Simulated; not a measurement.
Cell and atoms of amorphous Si$_{30}$N$_{40}$H:

```xyz
71
Lattice="9.2619 0.0000 0.0000 0.0000 9.2619 0.0000 0.0000 0.0000 9.2619" Properties=species:S:1:pos:R:3 pbc="T T T"
Si     2.9240     0.9005     3.1918
Si     5.6353     3.3193     6.4587
Si     3.5703     5.9487     6.2568
Si     8.7666     6.2385     3.4094
Si     7.3713     4.6633     8.8102
Si     2.7652     6.1209     8.6998
Si     1.7407     8.8044     7.8570
Si     0.6374     8.2852     2.4992
Si     7.6235     1.0091     2.5476
Si     3.3612     1.1823     5.7165
Si     2.5895     3.3378     1.0409
Si     4.1440     5.7277     2.0468
Si     8.8291     3.8053     2.1157
Si     6.1758     7.7796     2.9511
Si     0.5285     1.3875     0.5631
Si     6.5207     0.1214     0.3393
Si     5.7811     5.2681     4.2159
Si     0.8269     3.1383     4.3485
Si     8.4795     0.6557     7.1751
Si     0.6744     7.6928     5.5798
Si     7.3049     7.4592     7.3458
Si     7.7043     6.5960     0.9854
Si     0.5297     5.8998     7.6085
Si     6.0117     0.4173     5.3534
Si     3.5261     1.1510     0.2087
Si     7.7418     2.7829     4.9647
Si     3.4170     7.6642     4.1053
Si     8.6890     3.2404     7.4403
Si     2.9227     3.4774     7.2898
Si     4.5810     8.4161     7.5728
N      4.5839     6.3129     4.9266
N      2.9945     5.1630     0.9357
N      6.4715     3.9093     5.0444
N      2.2642     8.5920     2.8817
N      5.9364     8.2650     6.4626
N      7.5061     1.3106     5.8595
N      6.6019     0.0407     3.7107
N      3.9864     0.1034     4.4301
N      8.3632     2.4933     3.3522
N      7.6610     8.8908     8.2803
N      2.1846     2.0188     4.4160
N      9.0636     4.5954     8.3594
N      4.4776     7.2667     2.5971
N      2.1119     5.0662     7.3630
N      4.8555     0.1139     9.0194
N      4.9870     1.7634     6.0087
N      9.1135     1.8309     8.2623
N      3.2590     2.7792     8.8032
N      9.2194     6.8154     1.7717
N      7.0114     6.3282     3.5943
N      1.9166     0.4663     0.0375
N      4.0719     6.7744     7.8247
N      1.4087     7.1712     8.4644
N      8.7390     6.7225     6.4986
N      6.8856     3.4758     7.6814
N      6.7876     1.5360     1.2042
N      6.7491     7.9606     1.3709
N      9.1479     0.4273     1.8674
N      3.1769     9.2585     6.9965
N      4.2406     4.2766     6.5865
N      3.3869     1.9080     1.8315
N      0.3657     4.6681     3.4424
N      9.2014     3.3060     5.7948
N      7.0196     6.3170     8.6194
N      0.8920     3.0004     1.2799
N      0.6245     9.1352     6.5651
N      4.9315     4.5171     2.8484
N      2.2865     6.9873     5.3722
N      7.5901     4.7421     1.2782
N      0.0122     7.7549     4.0430
H      5.1476     3.5870     2.4836
```

These are PBE, scalar-relativistic without spin-orbit coupling (plane waves to 420 eV, PAW) values and carry that method's errors. The usual formal charges leave 1 electrons over, so the level spacing at the Fermi energy parts defect or band states and needn't be the band gap. In the spin-polarised cell the level spacing at the Fermi energy can part levels of unlike spin.

Preparation: random packing, a CHGNet melt and quench, and a DFT relaxation. N atoms were pushed apart under 1.9 Å during the dynamics, to hinder bonds among them. The hot cell started wider than the set density and was brought back towards it in steps. It is the lowest in DFT energy of 2 quenches. It is a model cell: composition and starting density were chosen by hand, and all elements were melted together. No dispersion term was used. Its density started from a set value of 2.93 and ended at 2.93 g/cm³. The quench (nominally 760 K/ps over its main leg) was far faster than any real one, so the model tends to hold more defects than a real film. A cell of this size samples the disorder only roughly. The volume was held where the preparation left it, at a PBE pressure of 1.4 GPa. Stress components on the final sampling reach 4.7 GPa.

Bonds are counted up to Si-Si 2.60 Å, Si-N 2.34 Å, Si-H 1.70 Å, N-N 1.70 Å, N-H 1.22 Å, H-H 0.90 Å. Two cations that share two anions don't count as bonded, nor two that share one unless they lie closer than Si-Si 2.38 Å.

Question: Give the coordination numbers, mean bond lengths and angles.

Answer: 
- Mean coordination of Si by anions = 4.03 (2 with 3, 25 with 4, 3 with 5)
- Mean coordination of N = 3.05 (1 with 2, 36 with 3, 3 with 4)
- Mean coordination of H = 1.00 (1 with 1)
- Mean Si-N bond = 1.774 Å (spread 0.081 Å, 121 counted)
- Bond angle at Si = mean 108.6°, spread 15.3°
- Bond angle at N = mean 115.2°, spread 16.7°

Question: Which atoms depart from the most common coordination of their element?

Answer: Si3 has 5 (N31 1.71 Å, N60 1.83 Å, N52 1.84 Å, N68 1.87 Å, N44 2.03 Å); Si12 has 3 (N67 1.65 Å, N43 1.67 Å, N32 1.70 Å); Si24 has 5 (N37 1.79 Å, N35 1.80 Å, N36 1.81 Å, N46 1.81 Å, N38 2.25 Å); Si27 has 5 (N38 1.82 Å, N68 1.83 Å, N43 1.89 Å, N34 1.92 Å, N31 1.97 Å); Si29 has 3 (N60 1.69 Å, N48 1.70 Å, N44 1.79 Å); N38 has 4 (Si10 1.79 Å, Si1 1.82 Å, Si27 1.82 Å, Si24 2.25 Å); N39 has 4 (Si26 1.75 Å, Si9 1.84 Å, Si13 1.86 Å, Si18 2.09 Å); N44 has 4 (Si29 1.79 Å, Si23 1.81 Å, Si6 1.82 Å, Si3 2.03 Å); N56 has 2 (Si9 1.67 Å, Si16 1.68 Å).

Question: List the pairs of like atoms that count as bonded by the rules above.

Answer: There are none by these rules.
